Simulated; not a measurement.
## Defect calculation: Mo on the Ga site (Mo_Ga) in wurtzite GaN

Computed with PBE, PAW (plane waves to 420 eV). A supercell of 96 sites (3×2×2 repeats of a cell of 8 atoms) was used; the energies come from a 2×2×2 shifted sampling of its zone. Site at the start: the Ga site. Finite-size correction: monopole term and site-potential alignment. Dielectric constants: PBE linear response of the host. Host gap at this level: 1.71 eV. These values are not converged in cell size to better than tenths of an eV. PBE underestimates the host's gap, which shifts levels and can delocalise carriers. Spin–orbit coupling is left out. Each state is the lowest found from its start.

Formation energies E_f are given with the Fermi level at the valence-band maximum. Chemical conditions: N-rich (Δμ(Ga) = -0.88 eV, Δμ(Mo) = -0.80 eV, bounded by MoN (P6_3mc); only phases computed here count, gases as isolated molecules at 0 K). Reference phases: Ga: alpha gallium, Mo: bcc Mo.

Charges with a result: +2, +1, 0, −1. Others weren't obtained, and one of them could lie lower, also by skipping a charge.

```csv
charge,moment (μB),largest move off a lattice site (Å),image correction with alignment (eV),"E_f, N-rich (eV)",above the lowest spin state (eV)
+2,1.0,0.08,0.92,0.02,0.00
+1,2.0,0.07,0.30,0.91,0.00
+1*,not spin-polarised,0.09,–,–,0.63
0†,fractional,0.08,0.00,–,0.00
−1†,2.0,0.10,-0.07,–,0.00
−1†,not spin-polarised,0.22,-0.01,–,0.33
```

* A state of this charge with lower spin but higher energy, for which no corrected formation energy is given.

† Not settled in this cell, so no formation energy or level is given (electrons spilt into the conduction band are put too high by a shifted mesh that leaves out Γ): charge 0: fractional moment, carriers not clearly localised, level within 0.1 eV of a band edge or past it; charge −1: carriers not clearly localised, level within 0.1 eV of a band edge or past it.

Starting moments that weren't kept: charge 0 began with 1 μB and ended with 2.5; charge −1 began with 4 μB and ended with 2.0.

Transition levels above the valence-band maximum: ε(+2/+1) = 0.90 eV. With a charge missing or unsettled, these needn't be thermodynamic levels.

Flagged in the runs: a doubtful potential alignment, a host whose relaxation on this sampling wasn't shown to rest.
